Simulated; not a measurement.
**How the formation enthalpy of WSi2 (model structure, started from the Al2Cu type, I4/mcm, No. 140, 6 atoms in the cell) moves with the method**

No measured value is used here.

| level (code) | value (eV/atom) |
|---|---|
| PBE | (withheld) |
| PBEsol | -0.078 |
| PBE-D3(BJ) | -0.073 |

Complete the blanks.


- PBE, value (eV/atom): -0.006

Density-functional levels without +SOC have no spin–orbit coupling, which shifts binding energies of heavy elements. Each level is taken at its own relaxed cell. The program's density-functional and Hartree–Fock values are scalar-relativistic unless marked +SOC, with PAW data made under PBE.

A model structure was made by putting elements into a prototype or built by hand; it is no filed structure, need not be a known phase, and can be a saddle point held by its symmetry.
